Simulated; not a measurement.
Base system: CuI in the zinc blende structure (space group F-43m, No. 216).

Levels (PAW, earlier PAW set): PBE (420 eV, no SOC); PBEsol (420 eV, scalar-relativistic without spin-orbit coupling).

Levels that relaxed their own cell: PBE and PBEsol.

Measured: lattice parameter a 6.053 Å (temperature not stated; as listed in arXiv:2305.18931).

What do the calculations give for these quantities, and how do they miss?


```
level   lattice parameter a
------  -------------------
PBE                 6.078 Å
PBEsol              5.939 Å
```

Computed minus measured — lattice parameter a: PBE +0.4 %, PBEsol -1.9 % (closest: PBE). Measured values not marked as corrected hold thermal and zero-point effects that the static-lattice runs lack.

No phonon test of stability was made. The final runs are not spin-polarised.
